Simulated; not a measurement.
The parent structure is HgSe in the zinc blende structure (space group F-43m, No. 216; a = 6.133 Å).

Perturbation: cell and atoms relaxed at a pressure of 100 GPa.

Levels (PAW): PBEsol (420 eV, without spin-orbit coupling); r2SCAN (500 eV, no spin-orbit coupling).

The geometry is relaxed with PBEsol.

| Quantity | Value |
|---|---|
| PBEsol pressure | 100.0 GPa |

Question: How does going to r2SCAN change the pressure?

Answer: The pressure goes up by 6.2 GPa, from 100.0 GPa to 106.2 GPa.

Single points use the geometry relaxed with PBEsol. Their cutoffs differ, which shifts pressures a little. A case with no gap was solved on a k-mesh chosen for an insulator, which is coarse for it. Load acts through the strain it causes; cell and atoms are relaxed under it. Whether these cells are dynamically stable was not tested. Tetrahedral semiconductors of this kind turn to denser phases somewhere between about 1 and 50 GPa; those were not computed, so compressed cells here can lie past the real transition. The final runs are not spin-polarised.
